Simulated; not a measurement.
Starting geometry of a relaxation of a model of amorphous silicon carbide (Si₄₈C₈₀), as a machine-learned potential (CHGNet) and a short ab initio anneal left it, thermal displacements included (the thermostat lags, so the frame can be far hotter than the set 300 K). It is a model cell: composition and starting density were chosen by hand, and all elements were melted together.

```
CELL_PARAMETERS angstrom
     11.16472     0.00000     0.00000
      0.00000    11.16472     0.00000
      0.00000     0.00000    11.16472
ATOMIC_POSITIONS crystal
  Si 0.63921 0.32168 0.16834
  Si 0.22880 0.64529 0.59714
  Si 0.50894 0.18660 0.02746
  Si 0.73613 0.27668 0.52227
  Si 0.11512 0.81372 0.83809
  Si 0.61027 0.62725 0.94031
  Si 0.88159 0.16668 0.15434
  Si 0.78781 0.34750 0.93463
  Si 0.74111 0.05738 0.89411
  Si 0.44681 0.79225 0.87336
  Si 0.68528 0.82770 0.70321
  Si 0.96192 0.59233 0.43284
  Si 0.10602 0.97126 0.30267
  Si 0.51625 0.34782 0.87648
  Si 0.09278 0.02852 0.83495
  Si 0.32308 0.73122 0.33699
  Si 0.43270 0.06372 0.86437
  Si 0.13746 0.03974 0.05461
  Si 0.90193 0.04241 0.65771
  Si 0.15905 0.42127 0.55196
  Si 0.24345 0.23444 0.91578
  Si 0.88209 0.48839 0.67136
  Si 0.27132 0.13476 0.63947
  Si 0.88049 0.90180 0.13024
  Si 0.27613 0.84905 0.60913
  Si 0.28971 0.49164 0.26088
  Si 0.37265 0.02581 0.43387
  Si 0.63229 0.87764 0.06215
  Si 0.04785 0.29741 0.03926
  Si 0.48977 0.74735 0.55878
  Si 0.97672 0.29409 0.52269
  Si 0.47439 0.98277 0.68588
  Si 0.41811 0.38538 0.62006
  Si 0.74321 0.72253 0.51569
  Si 0.65514 0.09938 0.63815
  Si 0.96567 0.47756 0.11569
  Si 0.48576 0.28261 0.37414
  Si 0.70995 0.12379 0.25382
  Si 0.97887 0.58477 0.89508
  Si 0.46320 0.98912 0.22501
  Si 0.77883 0.42492 0.32750
  Si 0.83664 0.77126 0.93985
  Si 0.87659 0.69886 0.25411
  Si 0.07957 0.22816 0.72027
  Si 0.31422 0.53798 0.81746
  Si 0.77984 0.04135 0.43035
  Si 0.49868 0.63141 0.14070
  Si 0.27226 0.19230 0.21322
  C  0.76351 0.81221 0.22038
  C  0.03470 0.92527 0.44402
  C  0.42971 0.88943 0.35304
  C  0.07053 0.38079 0.81167
  C  0.96236 0.83005 0.47713
  C  0.24000 0.10026 0.35366
  C  0.84059 0.49408 0.01349
  C  0.21349 0.76980 0.19488
  C  0.43795 0.14195 0.17747
  C  0.36039 0.94061 0.94775
  C  0.16715 0.16946 0.43658
  C  0.29655 0.48938 0.04584
  C  0.86470 0.16825 0.54252
  C  0.63928 0.42944 0.70011
  C  0.90045 0.21911 0.99631
  C  0.22213 0.75988 0.73561
  C  0.83138 0.63784 0.65221
  C  0.75451 0.00436 0.72498
  C  0.24085 0.29108 0.45096
  C  0.18025 0.19975 0.08218
  C  0.50173 0.11820 0.44314
  C  0.95131 0.13015 0.79782
  C  0.24191 0.79774 0.07527
  C  0.08944 0.98098 0.54928
  C  0.33233 0.74316 0.50656
  C  0.62763 0.31828 0.00393
  C  0.12606 0.61400 0.99162
  C  0.54437 0.21072 0.23840
  C  0.62568 0.47408 0.25101
  C  0.41302 0.53198 0.03757
  C  0.56400 0.52620 0.46644
  C  0.51452 0.82802 0.71589
  C  0.42550 0.61644 0.29671
  C  0.62216 0.97024 0.22290
  C  0.46398 0.52033 0.91000
  C  0.21524 0.49304 0.95684
  C  0.72673 0.56137 0.05678
  C  0.94929 0.73666 0.81251
  C  0.17599 0.59431 0.33414
  C  0.63765 0.55425 0.66836
  C  0.30446 0.33112 0.33688
  C  0.51994 0.53392 0.34417
  C  0.90026 0.52708 0.27342
  C  0.64572 0.54733 0.15329
  C  0.32531 0.26740 0.56555
  C  0.18913 0.72910 0.95931
  C  0.71747 0.69861 0.82973
  C  0.96504 0.82193 0.61297
  C  0.39696 0.24026 0.92669
  C  0.65050 0.81594 0.40104
  C  0.58092 0.05063 0.95430
  C  0.13176 0.10997 0.54440
  C  0.73775 0.59497 0.75255
  C  0.27282 0.91936 0.03546
  C  0.89181 0.73683 0.42064
  C  0.83744 0.43029 0.52169
  C  0.27256 0.48886 0.66459
  C  0.87028 0.14949 0.89858
  C  0.13474 0.66404 0.21738
  C  0.80826 0.28348 0.26387
  C  0.05320 0.63774 0.11175
  C  0.03371 0.94910 0.66296
  C  0.34163 0.99311 0.59217
  C  0.53425 0.83962 0.42323
  C  0.74797 0.44487 0.78744
  C  0.13740 0.56874 0.46017
  C  0.01075 0.01344 0.16111
  C  0.19885 0.13577 0.79213
  C  0.78039 0.92990 0.99915
  C  0.30140 0.70322 0.83891
  C  0.59581 0.61947 0.55065
  C  0.53916 0.75423 0.03200
  C  0.55692 0.32359 0.70481
  C  0.91902 0.72124 0.69204
  C  0.94823 0.73846 0.10489
  C  0.01076 0.48954 0.77422
  C  0.15052 0.37257 0.91666
  C  0.62487 0.11432 0.46296
  C  0.66902 0.86196 0.27864
  C  0.52729 0.41063 0.48050
```

The numbers are results of PBE, scalar-relativistic without spin-orbit coupling (plane waves to 420 eV, PAW), not measurements. Sampling: one k-point at (1/4, 1/4, 1/4); Fermi-Dirac width 0.05 eV; no spin polarisation. The cell may change its volume and shape.

Cut-offs for bonds: Si-Si 2.66 Å, Si-C 2.28 Å, C-C 1.83 Å.

What does the relaxation do?

The energy falls by 207 meV/atom in 25 steps, and the largest force component goes from 6.59 to 0.029 eV/Å. The run converged. The volume changes by -2.3 %, to 1360.2 Å³ (the energy change holds a step of up to some meV/atom where a fresh plane-wave basis is taken at the new cell). Stress components of up to 0.1 GPa stay. Mean coordination at one set of cut-offs (metal atoms count anions alone where O, N, F or Cl are present): Si 4.48 to 4.56, C 3.56 to 3.64. A later run seeded with moments lost them.

How do the atoms move (Å, apart from the cell's own change and a common shift)?


```
atom     dx     dy     dz
----  -----  -----  -----
C103   0.96  -0.22  -0.10
C113   0.27  -0.84  -0.13
Si35  -0.61   0.41   0.51
C110  -0.56   0.27  -0.58
C126  -0.38   0.37   0.56
C69   -0.51   0.45   0.33
C50    0.71  -0.21   0.07
Si46  -0.59   0.16   0.34
C104   0.63   0.06  -0.09
C53    0.57  -0.20   0.06
C100  -0.32   0.32  -0.41
Si44  -0.45   0.16   0.37
C72   -0.33   0.37  -0.30
C93    0.36  -0.36  -0.25
Si19  -0.42   0.29   0.22
C65   -0.01   0.48  -0.26
Si25  -0.42  -0.01  -0.34
Si12   0.28  -0.46   0.03
C101   0.29   0.15  -0.42
Si34  -0.48   0.12   0.18
Si38  -0.26  -0.43  -0.03
C49    0.38   0.14   0.30
C82   -0.13  -0.38  -0.26
C122  -0.07   0.44  -0.16
Si4   -0.34  -0.01  -0.31
Si40  -0.23  -0.28  -0.28
Si13   0.28  -0.32  -0.15
C90    0.35   0.19  -0.13
Si10  -0.36   0.22   0.03
C102   0.26   0.08   0.32
C77    0.28   0.25   0.17
C120  -0.05   0.03  -0.38
Si41   0.28   0.03   0.25
Si31   0.06  -0.22   0.30
C66   -0.35   0.05   0.12
C81    0.28   0.01  -0.25
C61   -0.35   0.08   0.03
C114   0.18  -0.26  -0.17
C54   -0.12  -0.16  -0.29
Si28  -0.06   0.22  -0.27
Si22  -0.16  -0.27   0.16
Si20   0.19  -0.24  -0.17
Si32  -0.30   0.18   0.07
C62    0.22  -0.21   0.15
C60    0.18   0.12   0.25
Si2    0.07  -0.31  -0.10
C64   -0.19  -0.14  -0.23
C88    0.22  -0.24  -0.05
C105   0.28  -0.17   0.01
Si23  -0.31   0.03  -0.09
C96    0.02   0.26  -0.19
Si11  -0.23   0.16   0.16
C117   0.06  -0.31  -0.06
C111  -0.31   0.00  -0.06
Si7   -0.15  -0.13   0.24
C59    0.18   0.01  -0.24
C87    0.27   0.03  -0.13
Si43   0.28  -0.04   0.09
C89    0.13  -0.02  -0.27
Si39   0.14   0.20  -0.15
C58   -0.27   0.10  -0.05
C116  -0.13   0.24  -0.08
Si26   0.20   0.02  -0.20
C56   -0.18   0.19   0.09
Si47   0.14   0.11  -0.21
Si3    0.23  -0.08   0.13
C121   0.02  -0.02   0.27
C67    0.21  -0.06  -0.16
C80   -0.20   0.11   0.13
C70   -0.07  -0.07   0.24
C92    0.16   0.20  -0.05
C63    0.03   0.06   0.25
C86    0.06   0.24  -0.04
C98   -0.18  -0.11  -0.13
C119  -0.07  -0.19   0.14
Si1    0.17   0.10   0.14
Si6    0.06   0.00  -0.23
Si36   0.00   0.11   0.21
C125  -0.01   0.17   0.16
Si48   0.23   0.01  -0.05
C106   0.02  -0.06   0.22
Si30  -0.11   0.03   0.20
C73   -0.04  -0.21   0.06
Si9   -0.02  -0.21   0.08
Si24   0.16  -0.16  -0.02
C118  -0.20   0.10   0.01
C127   0.14  -0.16  -0.02
Si15   0.11   0.00   0.17
Si29   0.07   0.09   0.17
Si33   0.12  -0.17  -0.01
Si17  -0.10   0.05   0.17
C71   -0.12   0.16   0.02
Si5   -0.10   0.08  -0.15
C123   0.03  -0.15  -0.13
C79   -0.18  -0.03  -0.04
C128  -0.19  -0.02   0.00
C52   -0.03   0.10   0.15
Si42   0.08  -0.14  -0.08
C115  -0.05  -0.06   0.16
Si21   0.04   0.10   0.13
C84   -0.02   0.11   0.13
C91    0.13  -0.01   0.10
Si37  -0.12   0.05  -0.10
C95    0.06  -0.05  -0.14
C112  -0.14  -0.06   0.03
C74    0.10  -0.07   0.10
Si14  -0.01   0.05   0.14
C78    0.13  -0.03  -0.07
C97    0.13  -0.06  -0.02
C76    0.12  -0.06   0.02
C94    0.08   0.10   0.04
C108  -0.11  -0.03   0.05
C107  -0.02   0.10   0.08
C51   -0.12  -0.02  -0.03
Si16   0.07  -0.08   0.06
Si45  -0.01   0.03   0.12
C85   -0.01  -0.02  -0.11
C68    0.05  -0.08  -0.06
Si8   -0.02  -0.01   0.11
C57    0.09  -0.06  -0.02
Si27  -0.10  -0.02  -0.04
Si18  -0.03  -0.07   0.07
C109   0.07  -0.05  -0.02
C75    0.04   0.06  -0.03
C83    0.04  -0.04  -0.05
C99    0.03  -0.07   0.01
C55   -0.03   0.01   0.03
C124  -0.01  -0.01  -0.03
```
